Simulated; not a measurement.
```xyz
35
Lattice="4.0246 0.0000 0.0000 0.0000 4.0246 0.0000 0.0000 0.0000 29.5106" Properties=species:S:1:pos:R:3 pbc="T T T"
Pb     0.0000     0.0000     0.4185
O      2.0123     2.0123     0.0608
Ti     2.0123     2.0123     2.2034
O      2.0123     0.0000     2.0268
O      0.0000     2.0123     2.0268
Pb     0.0000     0.0000     4.3688
O      2.0123     2.0123     4.0378
Ti     2.0123     2.0123     6.2232
O      2.0123     0.0000     6.0265
O      0.0000     2.0123     6.0265
Pb     0.0000     0.0000     8.3643
O      2.0123     2.0123     8.0433
Ti     2.0123     2.0123    10.2500
O      2.0123     0.0000    10.0706
O      0.0000     2.0123    10.0706
Sr     0.0000     0.0000    12.3460
O      2.0123     2.0123    12.0332
Hf     2.0123     2.0123    14.4153
O      2.0123     0.0000    14.0458
O      0.0000     2.0123    14.0458
Sr     0.0000     0.0000    16.8091
O      2.0123     2.0123    16.3925
Hf     2.0123     2.0123    18.7959
O      2.0123     0.0000    18.4494
O      0.0000     2.0123    18.4494
Sr     0.0000     0.0000    21.1974
O      2.0123     2.0123    20.7759
Hf     2.0123     2.0123    23.1822
O      2.0123     0.0000    22.8362
O      0.0000     2.0123    22.8362
Sr     0.0000     0.0000    25.5714
O      2.0123     2.0123    25.1612
Hf     2.0123     2.0123    27.5526
O      2.0123     0.0000    27.1853
O      0.0000     2.0123    27.1853
```

Method: PBE (plane waves to 420 eV, PAW). Scalar-relativistic, without spin–orbit coupling; the runs are not spin-polarised; with elements this heavy it can move edges by tenths of an eV. Its k-point mesh 6×6×1, Fermi–Dirac width 0.01 eV.

Q: This cell holds two materials in layers. Name them, and give its gap.

A: A (001) superlattice of 3 unit cells of PbTiO3 and 4 of SrHfO3 (both in the cubic perovskite type), in-plane lattice that of KTaO3; the cell holds Pb3O21Ti3Sr4Hf4 (PbTiO3 and SrHfO3 held in this type, which need not be the stable form; untilted, as the cell's symmetry holds it, where a distortion can lie lower; ending in polar P4mm with a mean c/a of 1.05, so no longer cubic). The bulk strains below are for non-polar cells, so they leave out the stretch along the normal that comes with the superlattice's polar distortion.
The strain of bulk PbTiO3 held on this lattice, in plane and along the normal is +1.46 %, then -1.16 %, the strain of bulk SrHfO3 held on this lattice, in plane and along the normal comes out as -3.03 %, then +1.45 % and the PBE gap of the superlattice over the mesh and listed points off it is 1.64 eV.
